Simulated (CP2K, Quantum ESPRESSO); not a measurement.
A Quantum ESPRESSO input for a self-consistent single point of ScCuO2 (P1, 8 atoms in the cell) (DFT, LDA (PZ), plane waves, GBRV 1.5 ultrasoft (LDA) pseudopotentials):

```fortran
&CONTROL
  calculation = 'scf'
  prefix = 'run'
  outdir = './out'
  pseudo_dir = './'
  tprnfor = .true.
  tstress = .true.
/
&SYSTEM
  ibrav = 0
  nat = 8
  ntyp = 3
  ecutwfc = 50
  ecutrho = 400
  occupations = 'fixed'
  nbnd = 50
/
&ELECTRONS
  conv_thr = 1.0d-9
  mixing_beta = 0.7
/
ATOMIC_SPECIES
Sc    44.9559  sc_lda_v1.uspp.F.UPF
Cu    63.5460  cu_lda_v1.2.uspp.F.UPF
O     15.9990  o_lda_v1.2.uspp.F.UPF
ATOMIC_POSITIONS {crystal}
Sc    0.013340000   -0.003659000   -0.002693000
Sc    0.007429000    0.011651000    0.498870000
Cu    0.646329000    0.335899000    0.749615000
Cu    0.329896000    0.659907000    0.249651000
O     0.356707000    0.682911000    0.412264000
O     0.654310000    0.326138000    0.591405000
O     0.664001000    0.342552000    0.914001000
O     0.327988000    0.644601000    0.086886000
K_POINTS {automatic}
5 5 2  0 0 0
CELL_PARAMETERS {angstrom}
   3.156952000     0.000000000     0.000000000
  -1.578476000     2.734001000     0.000000000
   0.000000000     0.000000000    11.152498000
```

**Question.** Give the CP2K input for the same structure, mesh, smearing and functional.

**Answer.** One input that does it (others would too):

```
&GLOBAL
  PROJECT run
  RUN_TYPE ENERGY_FORCE
  PRINT_LEVEL LOW
&END GLOBAL
&FORCE_EVAL
  METHOD Quickstep
  STRESS_TENSOR ANALYTICAL
  &DFT
    BASIS_SET_FILE_NAME BASIS_MOLOPT
    POTENTIAL_FILE_NAME GTH_POTENTIALS
    &QS
      METHOD GPW
      EPS_DEFAULT 1E-10
    &END QS
    &MGRID
      CUTOFF 600
      REL_CUTOFF 40
      NGRIDS 5
    &END MGRID
    &SCF
      SCF_GUESS ATOMIC
      EPS_SCF 1E-6
      MAX_SCF 100
      ADDED_MOS 12
      &DIAGONALIZATION
        ALGORITHM STANDARD
      &END DIAGONALIZATION
      &MIXING
        METHOD BROYDEN_MIXING
        ALPHA 0.2
        NBUFFER 12
      &END MIXING
    &END SCF
    &KPOINTS
      SCHEME MONKHORST-PACK 5 5 2
      GAMMA_CENTERED T
    &END KPOINTS
    &XC
      &XC_FUNCTIONAL PADE
      &END XC_FUNCTIONAL
    &END XC
    &PRINT
      &MO
        EIGENVALUES T
        OCCUPATION_NUMBERS T
        NDIGITS 8
        FILENAME mo
        &EACH
          QS_SCF 0
        &END EACH
        ADD_LAST NUMERIC
      &END MO
      &MULLIKEN OFF
      &END MULLIKEN
    &END PRINT
  &END DFT
  &SUBSYS
    &CELL
      A 3.15695200 0.00000000 0.00000000
      B -1.57847600 2.73400100 0.00000000
      C 0.00000000 0.00000000 11.15249800
      PERIODIC XYZ
    &END CELL
    &COORD
      SCALED
      Sc       0.01334000    -0.00365900    -0.00269300
      Sc       0.00742900     0.01165100     0.49887000
      Cu       0.64632900     0.33589900     0.74961500
      Cu       0.32989600     0.65990700     0.24965100
      O        0.35670700     0.68291100     0.41226400
      O        0.65431000     0.32613800     0.59140500
      O        0.66400100     0.34255200     0.91400100
      O        0.32798800     0.64460100     0.08688600
    &END COORD
    &KIND Sc
      BASIS_SET DZVP-MOLOPT-SR-GTH
      POTENTIAL GTH-PADE-q11
    &END KIND
    &KIND Cu
      BASIS_SET DZVP-MOLOPT-SR-GTH
      POTENTIAL GTH-PADE-q11
    &END KIND
    &KIND O
      BASIS_SET DZVP-MOLOPT-SR-GTH
      POTENTIAL GTH-PADE-q6
    &END KIND
  &END SUBSYS
  &PRINT
    &FORCES ON
    &END FORCES
    &STRESS_TENSOR ON
    &END STRESS_TENSOR
  &END PRINT
&END FORCE_EVAL
```

Basis settings and potentials, where a program has them, do not carry over. This input uses DFT LDA (Pade form), GPW, DZVP-MOLOPT-SR-GTH basis, GTH-PADE potentials (GTH_POTENTIALS). LDA parametrisations can differ slightly between programs.

The starting cell comes from a database of computed structures (which also holds hypothetical and non-ambient phases and stackings), without a prior relaxation at this level. Its atoms were displaced at random from the sites of space group no. 194. For this run, on top of that: lattice scaled by 0.98.
